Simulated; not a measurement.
A geometry from early in the relaxation of the (210) surface of zinc-blende GaSb in its 1x1 cell (cut with top plane Sb, bottom plane Sb), relaxed from an ideal cut (the real face may reconstruct), outermost plane spacing 0.69 Å in the ideal cut (one of several cuts of this face), with 1 Sb a cell over the bulk's ratio.

Host crystal: zinc-blende GaSb, a metal or without a clear band gap (PBE, scalar-relativistic without spin-orbit coupling).

```
CELL_PARAMETERS angstrom
      6.21261     0.00000     0.00000
     -3.10631     6.94591     0.00000
      0.00000     0.00000    27.50000
ATOMIC_POSITIONS crystal
  Sb 0.40000 0.30000 0.29794
  Ga 0.30000 0.60000 0.32319
  Sb 0.70000 0.90000 0.34845
  Ga 0.60000 0.20000 0.37371
  Sb 0.00000 0.50000 0.39897
  Ga 0.90000 0.80000 0.42423
  Sb 0.30000 0.10000 0.44948
  Ga 0.20000 0.40000 0.47474
  Sb 0.60000 0.70000 0.50000
  Ga 0.50000 0.00000 0.52526
  Sb 0.90000 0.30000 0.55052
  Ga 0.80000 0.60000 0.57577
  Sb 0.20000 0.90000 0.60103
  Ga 0.10000 0.20000 0.62629
  Sb 0.50000 0.50000 0.65155
  Ga 0.40000 0.80000 0.67681
  Sb 0.80000 0.10000 0.70206
```

Model: 17-atom slab, Ga8Sb9, 11.1 Å thick at the start, 5x4x1 mesh, Fermi-Dirac 0.025 eV, dipole correction, one frame; no symmetry held; spin-polarised from one start with parallel moments (other orders not tried), no spin-orbit, no U.

Question: Which of the free atoms feel forces over three tenths of the largest in PBE, and what are they?

Answer: 

| atom | Fx (eV/Å) | Fy | Fz |
|---|---|---|---|
| Ga2 | 0.81 | -0.44 | 0.71 |
| Ga16 | 0.81 | 0.44 | -0.71 |
| Sb3 | 0.18 | 0.53 | -0.51 |
| Sb15 | 0.17 | -0.53 | 0.51 |
| Sb1 | -0.37 | -0.22 | -0.30 |
| Sb17 | -0.37 | 0.21 | 0.31 |
| Sb5 | -0.35 | 0.14 | -0.12 |
| Sb13 | -0.35 | -0.13 | 0.12 |
